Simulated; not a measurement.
Start from Re in the hcp (Mg type) structure (space group P6_3/mmc, No. 194; a = 2.776 Å, c = 4.481 Å; relaxed with 0.1 eV smearing). Axes: x lies along a and z along c of the hexagonal cell.

The values are results of PBE, PAW, 420 eV (no spin-orbit coupling), not measurements.

Now apply this change: uniaxial strain ε_xx = +1.50 %, all other strain components held at zero, atoms relaxed at fixed cell.

Task: Predict the stress tensor and what it implies for the stiffness.

Result: Stress of the strained cell less that of the base (GPa, compression positive):
```
   -8.3     0.0     0.0
    0.0    -3.9     0.0
    0.0     0.0    -3.3
```

Then −Δσ_ii/ε with ε = 0.0150 gives secant stiffness values (nonlinear terms included at this strain): C11 ≈ 553 GPa, C12 ≈ 261 GPa and C13 ≈ 218 GPa.

As a check, the harmonic strain energy −½ V₀ Δσ:ε is 5.8 meV/atom; the computed energy rise is 6.0 meV/atom.

No phonon test of stability was made. All final runs are without spin polarisation.
